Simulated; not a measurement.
The reference is ZrO$_{2}$ (space group Pca2_1, No. 29; a = 5.324 Å, b = 5.098 Å, c = 5.128 Å). Axes: x, y, z lie along a, b, c of the conventional cell.

All numbers come from DFT with PBE, PAW potentials and a 420 eV plane-wave cutoff, no SOC.

Strains are applied to the cell and any free atomic positions relax; under biaxial strain the out-of-plane vector relaxes too.

One change was made to it. Results:

```csv
quantity,base,after
band gap,3.86 eV,3.87 eV
"pressure (mean of the normal stresses, compression positive)",0.00 GPa,-1.83 GPa
"valence-band top at Γ (three highest levels, from the VBM)","0.00, -0.12, -0.25 eV","0.00, -0.13, -0.26 eV"
energy relative to the base (free energy F),0 meV/atom,+1.6 meV/atom
```

Problem. Name the change that was made.
A. tensor shear ε_xz = +1.39 %
B. isotropic strain +0.45 %
C. biaxial strain +0.76 %, plane normal [001], relaxed out of plane

Solution. C, biaxial strain +0.76 %, plane normal [001], relaxed out of plane. For comparison, the pressure in the other runs: isotropic strain +0.45 % gives -2.35 GPa; tensor shear ε_xz = +1.39 % gives 0.28 GPa.

Stability against distortions was not tested. This is not the structure that ZrO2 has at room temperature and ambient pressure.
